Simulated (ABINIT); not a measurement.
ABINIT 10.0.3, DFT, PBE, plane waves, JTH v2.0 PBE PAW: CdI2 (from the phase in space group 164, mp-567259), 3 atoms. Basis and mesh were picked for this test and aren't claimed converged.

| Quantity | Result |
|---|---|
| cell | 4.29, 4.29, 7.30 Å; 90, 90, 120° |
| task | scf |
| ecut | 15 Ha |
| pawecutdg | 30 Ha |
| nband | 16 |
| k mesh (ngkpt) | 4×4×2 |
| shiftk | 0×0×0 |
| nstep | 100 |
| tolvrs | 1e-09 |
| occopt | 7 |
| tsmear | 0.002 Ha |
| prtwf | 0 |
| prtden | 0 |
| paral_kgb | 1 |
| ranks over k-points and spins (np_spkpt) | 2 |
| ranks over bands (npband) | 1 |
| ranks over FFT planes (npfft) | 1 |
| bands a rank in one block (bandpp) | 16 |
| wfoptalg | 114 |
| nline | 4 (default) |
| kptopt | 1 (default) |
| k-points after symmetry | 8 |
| bands | 16 |
| symmetry operations | 12 |

Settings of this run: diemac = 12, diemix = 0.2, npulayit = 7, iscf = 17, dielng = 1.07748, iprcel = 0; 2 ranks.

| iteration | deltaE (Ha) | residm | nres2 |
|---|---|---|---|
| 1 | -7.096E+01 | 2.651E-04 | 8.729E-01 |
| 2 | 5.588E-03 | 4.782E-06 | 5.566E-01 |
| 3 | 6.894E-03 | 2.720E-06 | 9.004E-02 |
| 4 | 3.910E-04 | 3.351E-07 | 9.403E-03 |
| 5 | -8.915E-06 | 1.027E-07 | 3.318E-03 |
| 6 | 1.402E-05 | 7.852E-09 | 1.020E-04 |
| 7 | -3.269E-06 | 4.896E-09 | 2.561E-05 |
| 8 | -1.535E-06 | 6.993E-10 | 1.369E-05 |
| 9 | -1.082E-06 | 1.653E-10 | 7.154E-06 |
| 10 | -6.275E-07 | 6.996E-11 | 4.332E-06 |
| 11 | -4.079E-07 | 9.813E-12 | 2.687E-06 |
| 12 | -2.538E-07 | 1.573E-12 | 1.719E-06 |
| 13 | -1.619E-07 | 8.646E-13 | 1.099E-06 |
| 14 | -1.037E-07 | 8.959E-13 | 7.032E-07 |
| 15 | -6.620E-08 | 8.340E-14 | 4.515E-07 |
| 16 | -4.261E-08 | 4.268E-14 | 2.883E-07 |
| 17 | -2.727E-08 | 2.575E-14 | 1.846E-07 |
| 18 | -1.747E-08 | 3.184E-15 | 1.183E-07 |
| 19 | -1.126E-08 | 2.406E-14 | 7.577E-08 |
| 20 | -7.197E-09 | 1.815E-14 | 4.853E-08 |
| 21 | -4.622E-09 | 6.452E-15 | 3.110E-08 |
| 22 | -3.012E-09 | 1.915E-15 | 1.991E-08 |
| 23 | -1.885E-09 | 3.296E-15 | 1.276E-08 |
| 24 | -1.216E-09 | 6.632E-15 | 8.160E-09 |
| 25 | -7.667E-10 | 3.526E-16 | 5.238E-09 |
| 26 | -5.066E-10 | 6.980E-15 | 3.327E-09 |
| 27 | -3.159E-10 | 8.078E-17 | 2.130E-09 |
| 28 | -1.990E-10 | 1.325E-16 | 1.366E-09 |
| 29 | -1.238E-10 | 6.651E-18 | 8.762E-10 |

It converged after 29 SCF iterations.

### Question
Which change of one setting makes this cycle converge in far fewer steps?

### Answer
This is not unique; one that fits is diemix = 0.7 (default) (9 SCF iterations) or diemix = 1 (9 SCF iterations), all else kept. The other changes of this size gave: diemix = 0.4 (14). The first change moves the result by: energy under 0.001 meV/atom, forces (largest component) 0.011 meV/Å, pressure under 0.001 GPa. Counts are of single runs.
